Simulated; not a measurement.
System: MgCl₂ (R-3m, No. 166). Method: r²SCAN (plane waves, PAW).

Numerical settings: plane-wave cutoff 500 eV, 12×12×12 k mesh, Fermi–Dirac smearing 0.05 eV, scalar-relativistic PAW data made under PBE.

Cell (relaxed at this level):

```cif
data_Cl6Mg3
_chemical_formula_sum 'Mg3 Cl6'
_space_group_name_H-M_alt 'R-3m :H'
_space_group_IT_number 166
_space_group_name_Hall '-R 3 2"'
_cell_length_a 3.64301
_cell_length_b 3.64301
_cell_length_c 18.23310
_cell_angle_alpha 90.000
_cell_angle_beta 90.000
_cell_angle_gamma 120.000
loop_
_atom_site_label
_atom_site_type_symbol
_atom_site_symmetry_multiplicity
_atom_site_Wyckoff_symbol
_atom_site_fract_x
_atom_site_fract_y
_atom_site_fract_z
_atom_site_occupancy
Mg1 Mg 3 a 0.00000 0.00000 0.00000 1
Cl1 Cl 6 c 0.00000 0.00000 0.25847 1
```
(The calculation used a cell of 3 atoms; values per cell refer to that cell.)

Question: Estimate the band gap that the calculation returns.

Answer: 
band gap: 6.47 eV (on the SCF k mesh)

Measured, for comparison: band gap 7.5 eV (temperature not stated, no zero-point or thermal correction; as tabulated in Aguado et al. (1999), arXiv:cond-mat/9901145). Computed (rounded) less measured: band gap -1.03 eV.

Note: the cell comes from a level without a dispersion term, which matters for the spacing of layers, chains or molecules; the relaxation could not lower the start's symmetry, so the cell can be a saddle point above a distorted one; the volume lies 6 % above that of the published cell; the cell has widely spaced layers and the level no dispersion term, so their spacing and the moduli can rest on weak binding.

The computed numbers hold no vibrational or temperature effects.

Computing time: roughly 110 core-seconds.
